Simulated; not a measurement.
Al (fcc), Σ5 (310) [001] symmetric tilt. One Mg atom replaces one Al atom in a bicrystal of 28 atoms (one solute to 26 Å² of one boundary, a high coverage); atoms relaxed, cell held. Energies count from the site farthest from both boundaries, which lies only 4.3 Å away; negative means that the solute is drawn to the site. The cell is neutral. k-points: Γ-centred 5×8×2 mesh; occupations: Fermi-Dirac, 0.10 eV; spin polarisation not allowed. No spin-orbit coupling.

Sites tried, by distance from the nearest boundary plane (Å): 0.00, 0.00, 1.30, 1.79.

Question: Does Mg segregate by the program with PBE, and with what energy at each site?

Answer: 0.00 Å: -0.47 eV; 0.00 Å: 0.13 eV; 1.30 Å: 0.05 eV; 1.79 Å: -0.47 eV. The most favoured site tried binds it by 0.47 eV.
